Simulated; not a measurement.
A periodic cell of NaF (rock salt) whose third vector is tilted, so that it holds one planar fault; atoms relaxed along the normal.

```xyz
20
Lattice="4.7011 0.0000 0.0000 0.0000 3.3242 0.0000 0.0000 2.2161 16.6210" Properties=species:S:1:pos:R:3 pbc="T T T"
Na     0.0000     0.0000    15.5596
F      2.3506     0.0000    15.5627
Na     2.3506     1.6621     1.0613
F      0.0000     1.6621     1.0582
Na     0.0000     0.0000     2.6066
F      2.3506     0.0000     2.6123
Na     2.3506     1.6621     4.2553
F      0.0000     1.6621     4.2533
Na     0.0000     0.0000     5.8722
F      2.3506     0.0000     5.8730
Na     2.3506     1.6621     7.4992
F      0.0000     1.6621     7.4986
Na     0.0000     0.0000     9.1218
F      2.3506     0.0000     9.1224
Na     2.3506     1.6621    10.7488
F      0.0000     1.6621    10.7479
Na     0.0000     0.0000    12.3657
F      2.3506     0.0000    12.3677
Na     2.3506     1.6621    14.0144
F      0.0000     1.6621    14.0087
```

k-points: Γ-centred 6×8×2 mesh; occupations: Fermi-Dirac, 0.050 eV; spin polarisation not allowed. Scalar-relativistic, no spin-orbit coupling.

Task: By how much is the crystal slipped, and what fault energy does PBE give against the unslipped cell?

Result: On the {110} plane the upper crystal moved by 8/12 of 1/2<110>, a shift of (0.00, 2.22) Å; the fault energy is 320 mJ/m² at the held height of the stack.
